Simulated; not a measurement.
## TeO2 (Pbca, No. 61)

Computed with PBE0 (plane waves, PAW).

Settings: plane-wave cutoff 460 eV, 4×4×2 k mesh (along the axes of the cell as run), Fermi–Dirac smearing 0.01 eV, scalar-relativistic PAW data made under PBE.

Cell (relaxed at this level):

O$_{2}$Te has the orthorhombic space group Pbca (No. 61), Pearson symbol oP24. Conventional cell: a = 5.601 Å, b = 12.631 Å, c = 5.609 Å, α = 90.00°, β = 90.00°, γ = 90.00°. Te on 8c is surrounded by 2 O at 1.887–1.894 Å and 2 O at 2.044–2.129 Å and 1 O at 2.754 Å (square pyramidal). O1 on 8c has 1 Te at 1.887 Å and 1 Te at 2.129 Å and 1 Te at 2.754 Å (trigonal planar). O2 on 8c sees 1 Te at 1.894 Å and 1 Te at 2.044 Å (bent). (Neighbours: up to the widest gap in distance over summed covalent radii, below 1.35, at either atom.)

| Quantity | Value |
|---|---|
| band gap | 4.31 eV (on the SCF k mesh) |

Note: the volume lies 8 % above that of the published cell.

Spin–orbit coupling is not included.

The computed numbers hold no vibrational or temperature effects.
